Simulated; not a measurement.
## NbN, pressure series

Take NbN in the rock salt structure (space group Fm-3m, No. 225; a = 4.412 Å) as the base.

Cell and atoms are relaxed at each pressure.

Level of theory: r2SCAN (PAW, no spin-orbit coupling), earlier PAW set.

Notes on the quantities. enthalpy: H = E + PV relative to the base's energy.

| variant | density | shortest interatomic distance | enthalpy |
|---|---|---|---|
| base | 8.27 g/cm³ | 220.6 pm | – |
| pressure −2 GPa | 8.22 g/cm³ | 221.0 pm | -0.13 eV/atom |
| pressure −1 GPa | 8.25 g/cm³ | 220.8 pm | -0.07 eV/atom |
| pressure 1.8 GPa | 8.32 g/cm³ | 220.2 pm | +0.12 eV/atom |
| pressure 4.2 GPa | 8.38 g/cm³ | 219.7 pm | +0.28 eV/atom |
| pressure 9 GPa | 8.49 g/cm³ | 218.7 pm | +0.59 eV/atom |
| pressure 18 GPa | 8.70 g/cm³ | 216.9 pm | +1.17 eV/atom |
| pressure 30 GPa | 8.95 g/cm³ | 214.9 pm | +1.93 eV/atom |
| pressure 45 GPa | 9.23 g/cm³ | 212.6 pm | +2.84 eV/atom |
| pressure 60 GPa | 9.49 g/cm³ | 210.7 pm | +3.73 eV/atom |

Load acts through the strain it causes; cell and atoms are relaxed under it. Stability against distortions was not tested. No other phases were tried under pressure. The final runs are not spin-polarised.
